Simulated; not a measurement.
Slabs of growing thickness of the unreconstructed (111) surface of fcc Pb, cut through 3 bonds a cell: one cell (area 10.993 Å²), one k-mesh (12x12x1), Fermi-Dirac smearing 0.1 eV, no spin, all atoms relaxed, both faces alike. ε = E − N × (-11906.37 eV), an offset taken to keep the numbers short.

These are PBE (plane waves to 420 eV, PAW) values and carry that method's errors.

| atoms N | ε (eV) | work function (eV) |
|---|---|---|
| 3 | 0.323 | 3.83 |
| 4 | 0.164 | 3.84 |
| 5 | 0.189 | 3.64 |
| 6 | 0.098 | 3.82 |
| 7 | 0.086 | 3.68 |
| 9 | ? | 3.72 |

### Question
Fit ε = 2Aγ + N δ to the rows given, find the surface energy γ and predict ε for the thickest slab.

### Answer
Least squares gives δ = -0.0540 eV an atom and an intercept of 0.442 eV, so γ = 0.442/(2 × 10.993) eV/Å² × 16.02 = 0.32 J/m². For N = 9: 0.442 + 9 × (-0.0540) = -0.044 eV; the run gave -0.012 eV, 0.032 eV from the prediction. Against a separate bulk run in a cell laid along the same planes the thickest slab gives γ = 0.27 J/m². The fitted γ is only rough: ε doesn't fall evenly with N (it rises from N = 4 to 5), since quantum size effects make the energy of thin Pb(111) films oscillate with thickness, and a straight line through five thin slabs takes up part of that swing.

Left out: N = 2 (under 5 Å).
